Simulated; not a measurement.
Start from SiO$_{2}$ in the rutile structure (space group P4_2/mnm, No. 136; a = 4.195 Å, c = 2.678 Å).

Modification: full substitution Si → Ti; the structure is relaxed again.

Levels (PAW): PBEsol (420 eV, without spin-orbit coupling); r2SCAN (500 eV, scalar-relativistic without spin-orbit coupling).

The geometry is relaxed with PBEsol.

| Property | Value |
|---|---|
| PBEsol pressure | 0.00 GPa |
| PBEsol lowest conduction level above the VBM at special points | Γ 1.87 eV; M 1.90 eV; R 1.91 eV; X 2.55 eV |
| PBEsol gap character | direct at Γ |

Question: What does r2SCAN give at this geometry for the pressure, lowest conduction level above the VBM at special points and gap character?

Answer: The pressure goes from zero to 2.00 GPa; the lowest conduction level above the VBM at special points goes from Γ 1.87 eV; M 1.90 eV; R 1.91 eV; X 2.55 eV to Γ 2.24 eV; M 2.28 eV; R 2.30 eV; X 2.93 eV; the gap character is still direct at Γ.

Single points use the geometry relaxed with PBEsol. Their cutoffs differ, which shifts pressures a little. No phonon test of stability was made. All final runs are without spin polarisation.
